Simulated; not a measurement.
## Stackings of ZrS2 on GaSe

Shifts are of the upper layer in fractions of its own cell; each row is held in its registry by symmetry or ends near it. The vacuum step is the top level less the bottom one. Sheets (ZrS2 octahedral (1T); with Se of the lower layer towards S of the upper; layers strained to one cell).

Computed with PBE+D3(BJ) (plane waves to 420 eV, PAW). Scalar-relativistic, without spin–orbit coupling; PBE gaps are too small against experiment. A dipole correction is on.

```tsv
registry and contact	space group	spacing (Å)	energy over the lowest (meV/Å²)	vacuum step (eV)	PBE gap (eV)
antiparallel, no shift; facing atoms over hollows or bridges	P3m1	3.01	0.5	+0.05	0.58
antiparallel, shifted by (1/3,2/3); facing S atop Se	P3m1	3.56	6.7	+0.20	0.78
antiparallel, shifted by (2/3,1/3); facing atoms over hollows or bridges	P3m1	3.04	1.4	+0.02	0.56
parallel, no shift; facing S atop Se	P3m1	3.57	6.8	+0.18	0.76
parallel, shifted by (1/3,2/3); facing atoms over hollows or bridges	P3m1	2.95	0.0	+0.04	0.55
parallel, shifted by (2/3,1/3); facing atoms over hollows or bridges	P3m1	3.05	1.3	+0.10	0.63
```
